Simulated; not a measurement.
# Defect calculation: O vacancy + N on the O site + N on the O site in monoclinic HfO2

The numbers are results of PBE, PAW (plane waves to 420 eV), not measurements. A supercell of 96 sites (2×2×2 repeats of a cell of 12 atoms) was used; the energies come from a 2×2×2 shifted sampling of its zone. Sites at the start: the O(1) site; O(2) 2.55 Å away; O(1) 2.58 Å away. Charged cells carry a point-charge image correction with potential alignment at far atoms. Dielectric constants: PBE linear response of the host. Host gap at this level: 4.04 eV. A cell of this size leaves errors of a few tenths of an eV. PBE underestimates the host's gap, which shifts levels and can delocalise carriers. Spin–orbit coupling is left out, which matters for these heavy elements. Each state is the lowest found from its start.

Formation energies E_f are given with the Fermi level at the valence-band maximum. Chemical conditions: Hf-rich (Δμ(O) = -5.19 eV, Δμ(N) = -3.31 eV, bounded by rock-salt HfN; only phases computed here count, gases as isolated molecules at 0 K). Reference phases: N: N2 molecule in a box, O: O2 molecule in a box.

The name describes the start; the neighbours show where the atoms ended.

Charges with a result: +1, 0, −1. Others weren't obtained, and one of them could lie lower, also by skipping a charge.

| charge | moment (μB) | point group | largest move off a lattice site (Å) | neighbours of the last N atom of the defect at the end (Å) | image correction with alignment (eV) | E_f, Hf-rich (eV) |
|---|---|---|---|---|---|---|
| +1 | 1.0 | C1 | 0.32 | Hf 2.11, Hf 2.12, Hf 2.23 | 0.01 | 1.93 |
| 0 | not spin-polarised | C1 | 0.36 | Hf 2.04, Hf 2.05, Hf 2.06 | 0.00 | 2.89 |
| −1 | 1.0 | C1 | 0.20 | Hf 2.01, Hf 2.05, Hf 2.05 | 0.15 | 6.19 |

Point groups are those of the whole cell at tolerances of 0.03 and 0.1 Å ("near" where only the looser one holds); none is given for unsettled states.

Transition levels above the valence-band maximum: ε(+1/0) = 0.96 eV; ε(0/−1) = 3.31 eV. On the lower envelope of the bound states, inside the gap: (+1/0) at 0.96 eV; (0/−1) at 3.31 eV.

Flagged in the runs: a doubtful potential alignment, a host whose relaxation on this sampling wasn't shown to rest, a strain field that reaches the edge of the cell.

All states together cost very roughly 8 core-hours.
